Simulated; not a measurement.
Structure of amorphous IGZO (In$_{9}$Ga$_{9}$Zn$_{9}$O$_{37}$) (periodic cell):

```yaml
crystal:
  lattice:
    - [9.55563, -0.11712, -0.25581]
    - [-0.11712, 9.20461, 0.21290]
    - [-0.25581, 0.21290, 9.20283]
  atoms:
    - { symbol: In, position: [0.05356, 0.42486, 0.21867] }
    - { symbol: In, position: [0.14181, 0.50777, 0.86872] }
    - { symbol: In, position: [0.46610, 0.70012, 0.99022] }
    - { symbol: In, position: [0.23766, 0.89747, 0.67543] }
    - { symbol: In, position: [0.53151, 0.70825, 0.61652] }
    - { symbol: In, position: [0.50743, 0.37690, 0.82389] }
    - { symbol: In, position: [0.05496, 0.12510, 0.93905] }
    - { symbol: In, position: [0.40082, 0.34959, 0.17909] }
    - { symbol: In, position: [0.50719, 0.10336, 0.51478] }
    - { symbol: Ga, position: [0.82222, 0.89717, 0.03373] }
    - { symbol: Ga, position: [0.46075, 0.02461, 0.13382] }
    - { symbol: Ga, position: [0.99261, 0.81724, 0.37376] }
    - { symbol: Ga, position: [0.86933, 0.97004, 0.65422] }
    - { symbol: Ga, position: [0.18245, 0.09636, 0.32717] }
    - { symbol: Ga, position: [0.28476, 0.50099, 0.51420] }
    - { symbol: Ga, position: [0.73984, 0.26420, 0.06953] }
    - { symbol: Ga, position: [0.16207, 0.78623, 0.03016] }
    - { symbol: Ga, position: [0.78565, 0.59854, 0.87871] }
    - { symbol: Zn, position: [0.79196, 0.27754, 0.72682] }
    - { symbol: Zn, position: [0.15258, 0.21125, 0.64081] }
    - { symbol: Zn, position: [0.68961, 0.88125, 0.37343] }
    - { symbol: Zn, position: [0.59915, 0.00200, 0.82560] }
    - { symbol: Zn, position: [0.61233, 0.43671, 0.45253] }
    - { symbol: Zn, position: [0.84438, 0.23061, 0.40782] }
    - { symbol: Zn, position: [0.79369, 0.59787, 0.23902] }
    - { symbol: Zn, position: [0.33470, 0.80148, 0.33005] }
    - { symbol: Zn, position: [0.88874, 0.58091, 0.56653] }
    - { symbol: O, position: [0.46955, 0.47376, 0.59991] }
    - { symbol: O, position: [0.29591, 0.13808, 0.16884] }
    - { symbol: O, position: [0.25940, 0.44927, 0.32355] }
    - { symbol: O, position: [0.17223, 0.42099, 0.65549] }
    - { symbol: O, position: [0.01716, 0.87533, 0.57139] }
    - { symbol: O, position: [0.83666, 0.10738, 0.01955] }
    - { symbol: O, position: [0.58790, 0.62167, 0.82656] }
    - { symbol: O, position: [0.93930, 0.58419, 0.77117] }
    - { symbol: O, position: [0.25220, 0.73241, 0.85116] }
    - { symbol: O, position: [0.36384, 0.45921, 0.95766] }
    - { symbol: O, position: [0.07737, 0.33026, 0.00893] }
    - { symbol: O, position: [0.95306, 0.15274, 0.71552] }
    - { symbol: O, position: [0.96918, 0.61256, 0.37251] }
    - { symbol: O, position: [0.31115, 0.70825, 0.51867] }
    - { symbol: O, position: [0.59659, 0.60752, 0.30235] }
    - { symbol: O, position: [0.09698, 0.60353, 0.07454] }
    - { symbol: O, position: [0.49873, 0.95000, 0.33256] }
    - { symbol: O, position: [0.53039, 0.27148, 0.36110] }
    - { symbol: O, position: [0.82126, 0.37431, 0.21883] }
    - { symbol: O, position: [0.84306, 0.88131, 0.25107] }
    - { symbol: O, position: [0.46897, 0.91579, 0.66967] }
    - { symbol: O, position: [0.54600, 0.21317, 0.05997] }
    - { symbol: O, position: [0.77425, 0.89127, 0.80943] }
    - { symbol: O, position: [0.57852, 0.91359, 0.02033] }
    - { symbol: O, position: [0.79512, 0.38720, 0.54024] }
    - { symbol: O, position: [0.22418, 0.07956, 0.80813] }
    - { symbol: O, position: [0.04082, 0.22297, 0.35433] }
    - { symbol: O, position: [0.01982, 0.90731, 0.99161] }
    - { symbol: O, position: [0.58521, 0.19513, 0.72309] }
    - { symbol: O, position: [0.73495, 0.39005, 0.89746] }
    - { symbol: O, position: [0.52794, 0.54961, 0.16702] }
    - { symbol: O, position: [0.74805, 0.05588, 0.50128] }
    - { symbol: O, position: [0.78730, 0.69089, 0.04792] }
    - { symbol: O, position: [0.27452, 0.09487, 0.51342] }
    - { symbol: O, position: [0.72320, 0.72303, 0.52588] }
    - { symbol: O, position: [0.14936, 0.89939, 0.29712] }
    - { symbol: O, position: [0.33920, 0.82640, 0.11858] }
```

Methods: PBE, scalar-relativistic without spin-orbit coupling; r2SCAN, scalar-relativistic without spin-orbit coupling; HSE06, scalar-relativistic without spin-orbit coupling. Neutral PBE cell, which sets geometry, pressure and energy: sampling: a 2×2×2 Γ-centred mesh; Fermi-Dirac width 0.02 eV; no spin polarisation. With every O counted as O²⁻, the formal charges would leave 2 holes over, but O42 and O58 are bonded as a peroxide, which takes them up. Such a defect can put levels near the band edges, so the level spacing at the Fermi energy needn't be the gap of a glass without it. Exact exchange is cut at the faces of this 9 Å cell, which leaves hybrid gaps a finite-size error.

A CHGNet melt-quench gave the starting glass, which DFT then relaxed. O atoms were pushed apart under 1.9 Å during the dynamics, to hinder bonds among them, yet the relaxed cell holds the O42-O58 peroxide. The hot cell started wider than the set density and was brought back towards it in steps. It is the lowest in DFT energy of 2 quenches. It is a model cell: composition and starting density were chosen by hand, and all elements were melted together. No dispersion term was used. Its density started from a set value of 5.84 and ended at 5.84 g/cm³. The quench (nominally 260 K/ps over its main leg) was far faster than any real one, so the model tends to hold more defects than a real film. Values belong to this one cell and scatter from quench to quench. The volume was held where the preparation left it and the shape relaxed.

**Question.** Give the pressure, the energy against reference phases and the spacing of the highest filled and lowest empty levels.

**Answer.** 
```yaml
Pressure on a 2×2×2 Γ-centred mesh: 1.36 GPa
Largest force and stress component on that mesh (the relaxation ran on the zone centre alone): 0.10 eV/Å and 1.4 GPa
Energy relative to spinel ZnGa2O4 + bixbyite In2O3 + wurtzite ZnO + O2 gas (lowest mix at this level among the phases computed, not always the ambient ones): 0.135 eV/atom
Level spacing at the Fermi energy on a 2×2×2 Γ-centred mesh (PBE): 1.02 eV
Level spacing at the Fermi energy at the zone centre (PBE): 1.05 eV
Level spacing at the Fermi energy at the zone centre (r2SCAN): 1.57 eV
Level spacing at the Fermi energy at the zone centre (HSE06): 2.74 eV
Distance between the nearest levels spread over more than a fifth of the atoms or a third of the atoms of their main element (six at least) (PBE, zone centre): 1.11 eV
```

**Question.** At PBE and the zone centre, how localised are the states just below and above the Fermi level (participation number: the atoms over which a state spreads)?

**Answer.** The highest filled state is spread over 4.5 atoms' worth, largest on O58, with weights by element (charge in smoothed Voronoi cells) O 0.89, Zn 0.09, In 0.02. The lowest empty state is spread over 58.6 atoms' worth, largest on In6, with weights by element (charge in smoothed Voronoi cells) O 0.52, In 0.22, Ga 0.14.

At PBE the levels at the filled edge of the gap are localised (band-tail or defect states).

Neighbours within In-In 3.12 Å, In-Ga 2.90 Å, In-Zn 2.90 Å, In-O 2.74 Å, Ga-Ga 2.68 Å, Ga-Zn 2.68 Å, Ga-O 2.46 Å, Zn-Zn 2.68 Å, Zn-O 2.32 Å, O-O 1.58 Å count as bonded. Two cations that share two anions don't count as bonded, nor two that share one unless they lie closer than In-In 3.04 Å, In-Ga 2.82 Å, In-Zn 2.82 Å, Ga-Ga 2.61 Å, Ga-Zn 2.61 Å, Zn-Zn 2.61 Å.

Added carriers, by PBE, scalar-relativistic without spin-orbit coupling on the zone centre alone. Charged cells keep the cell fixed and stand in a uniform background, with no image correction, at a width of 0.01 eV; where the count is odd the moment is locked at 1 μB, unless the neutral cell bore moments. Each starts from the undistorted neutral geometry alone. PBE's self-interaction favours spread-out carriers, so it can miss traps that a hybrid finds.

**Question.** What happens at PBE when the cell takes an extra electron and the atoms relax?

**Answer.** Relaxation lowers the charged cell by 0.01 eV. The largest moves are O31 0.02 Å, O53 0.01 Å, O29 0.01 Å, O62 0.01 Å. The level that holds the added charge spreads over 58.7 atoms' worth, most on In6 (weight 0.03): a carrier spread over the cell. No bond crosses its cut-off with a change of over 0.15 Å (metal-metal contacts aside). Made neutral again at that geometry, the cell lies +0.01 eV from the neutral start.

**Question.** What happens at PBE when the cell takes a hole and the atoms relax?

**Answer.** Relaxation lowers the charged cell by 0.23 eV. The largest moves are O58 0.41 Å, O42 0.29 Å, Zn25 0.27 Å, Zn23 0.19 Å. The level that was emptied spreads over 4.2 atoms' worth, most on O42 (weight 0.35): a localised (trapped) carrier, which neighbours of that atom can share. No bond crosses its cut-off with a change of over 0.15 Å (metal-metal contacts aside). Made neutral again at that geometry, the cell lies +0.72 eV from the neutral start (a closed shell was imposed there, with levels 0.13 eV apart, so this is an upper bound).

A PBE run started with 1 μB on atoms that lack a bond or may hold spare charge lost its moments; other starts weren't tried.
